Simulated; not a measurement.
The reference is LaCuSeO (space group P4/nmm, No. 129; a = 4.016 Å, c = 8.637 Å). Axes: x, y, z lie along a, b, c of the conventional cell.

Modification: the cell is stretched by 1.46 % along z with no lateral relaxation; the atoms relax in the strained cell.

Levels (PAW): PBEsol (420 eV, scalar-relativistic without spin-orbit coupling); r2SCAN (500 eV, no spin-orbit coupling); HSE06 (420 eV, no spin-orbit coupling).

At the geometry relaxed with PBEsol, these levels gave the following band gaps, in shuffled order: (a) 2.69 eV, (b) 1.44 eV, (c) 1.83 eV.

Problem. Match each gap to its level.

Solution. (a) HSE06; (b) PBEsol; (c) r2SCAN.

Single points use the geometry relaxed with PBEsol. Whether these cells are dynamically stable was not tested. No Hubbard U is applied. All final runs are without spin polarisation.
